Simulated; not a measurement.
LiCl, response to strain

The reference is LiCl in the rock salt structure (space group Fm-3m, No. 225; a = 5.150 Å). Axes: x, y, z lie along the cube axes.

Strains are applied to the cell and any free atomic positions relax; under biaxial strain the out-of-plane vector relaxes too.

The values are results of PBE, spin-orbit coupling left out, not measurements.

Candidates:
(a) biaxial strain +2.00 %, plane normal [001], relaxed out of plane
(b) biaxial strain −3.00 %, plane normal [001], relaxed out of plane
(c) biaxial strain −2.50 %, plane normal [001], relaxed out of plane

Question: Order them by out-of-plane strain, lowest first.

Answer: (a) biaxial strain +2.00 %, plane normal [001], relaxed out of plane (-1.60 %), (c) biaxial strain −2.50 %, plane normal [001], relaxed out of plane (+2.31 %), (b) biaxial strain −3.00 %, plane normal [001], relaxed out of plane (+2.82 %)

No phonon test of stability was made.
